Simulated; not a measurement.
H on the 1x1 (110) surface of bcc Nb, one in a 2x2 cell, energies for each (31.0 Å²). Energies are against ½ H2(g), without zero-point or thermal terms; each row is named by its start. The structures were relaxed, but symmetry kept H from sliding sideways off the top and bridge sites, so these needn't be minima.

All values below come from PBE (plane waves to 420 eV, PAW).

**Question.** Which site binds most strongly?
(A) hollow Nb-Nb-Nb
(B) top Nb
(C) bridge Nb-Nb (span 3.3 Å)
(D) bridge Nb-Nb (span 2.9 Å)

**Answer.** A, hollow Nb-Nb-Nb. Adsorption energies: hollow Nb-Nb-Nb -0.90 eV; bridge Nb-Nb (span 3.3 Å) -0.79 eV; bridge Nb-Nb (span 2.9 Å) -0.58 eV; top Nb 0.36 eV.
